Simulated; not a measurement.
## HfO₂ (Pnma, No. 62, 12 atoms in the cell; start mp-741; a measured phase of this formula has another space group)

These are PBEsol (plane waves, PAW) values and carry that method's errors.

Settings: plane-wave cutoff 520 eV, 6×10×6 k mesh (along the axes of the cell as run), Fermi–Dirac smearing 0.01 eV, scalar-relativistic PAW data made under PBE.

Cell (relaxed with PBEsol):

```cif
data_Hf4O8
_chemical_formula_sum 'Hf4 O8'
_space_group_name_H-M_alt 'Pnma'
_space_group_IT_number 62
_space_group_name_Hall '-P 2ac 2n'
_cell_length_a 5.52653
_cell_length_b 3.29380
_cell_length_c 6.45333
_cell_angle_alpha 90.000
_cell_angle_beta 90.000
_cell_angle_gamma 90.000
loop_
_atom_site_label
_atom_site_type_symbol
_atom_site_symmetry_multiplicity
_atom_site_Wyckoff_symbol
_atom_site_fract_x
_atom_site_fract_y
_atom_site_fract_z
_atom_site_occupancy
Hf1 Hf 4 c 0.25314 0.25000 0.38875 1
O1 O 4 c 0.02353 0.25000 0.66052 1
O2 O 4 c 0.14034 0.25000 0.07459 1
```

```json
{
 "band_gap": "3.29 eV"
}
```

Spin–orbit coupling is not included.

A start named mp-… is a Materials Project structure, which need not be a measured phase.
